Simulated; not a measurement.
# Li: response to strain

Base system: Li in the bcc (W type) structure (space group Im-3m, No. 229; a = 3.435 Å; relaxed with 0.1 eV smearing). Axes: x, y, z lie along the cube axes.

Strains are applied to the cell and any free atomic positions relax; under biaxial strain the out-of-plane vector relaxes too.

All numbers come from PBE (PAW, without spin-orbit coupling).

Notes on the quantities. energy relative to the base: free energy F; in-plane stress: mean in-plane stress (compression positive).

```csv
variant,shortest interatomic distance,ratio −ε⊥/ε∥,energy relative to the base,in-plane stress
base,2.975 Å,–,0 meV/atom,–
"biaxial strain −2.50 %, plane normal [001], relaxed out of plane",2.978 Å,2.04,+0.2 meV/atom,0.0 GPa
"biaxial strain −2.00 %, plane normal [001], relaxed out of plane",2.976 Å,1.99,+0.1 meV/atom,0.0 GPa
"biaxial strain −1.50 %, plane normal [001], relaxed out of plane",2.975 Å,1.96,+0.1 meV/atom,0.0 GPa
"biaxial strain −0.50 %, plane normal [001], relaxed out of plane",2.975 Å,–,0.0 meV/atom,0.0 GPa
"biaxial strain +0.50 %, plane normal [001], relaxed out of plane",2.976 Å,–,0.0 meV/atom,0.0 GPa
"biaxial strain +1.00 %, plane normal [001], relaxed out of plane",2.978 Å,1.70,+0.1 meV/atom,0.0 GPa
"biaxial strain +1.50 %, plane normal [001], relaxed out of plane",2.981 Å,1.66,+0.1 meV/atom,-0.1 GPa
"biaxial strain +2.00 %, plane normal [001], relaxed out of plane",2.984 Å,1.61,+0.3 meV/atom,-0.1 GPa
"biaxial strain +2.50 %, plane normal [001], relaxed out of plane",2.987 Å,1.56,+0.5 meV/atom,-0.2 GPa
```

Stability against distortions was not tested.
